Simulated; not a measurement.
```
TaN
1.0
   -1.44410     1.44410     5.09792
    1.44410    -1.44410     5.09792
    1.44410     1.44410    -5.09792
Ta N
2 2
Direct
  0.74884   0.74884   0.00000
  0.49884   0.99884   0.50000
  0.16716   0.16716   0.00000
  0.91716   0.41716   0.50000
```

This hypothetical crystal, TaN set in the NbAs structure, was relaxed with PBEsol. Does r2SCAN give it a band gap on the same cell?

Yes, about 0.77 eV on the k mesh, so it isn't safe to treat it as a metal; spin-orbit coupling, left out here, can narrow the gap noticeably with an element as heavy as tantalum.

Spin-orbit coupling is left out.

TaN (I4_1md) is not the form stable at room temperature and pressure; it is a hypothetical form built from the NbAs prototype.
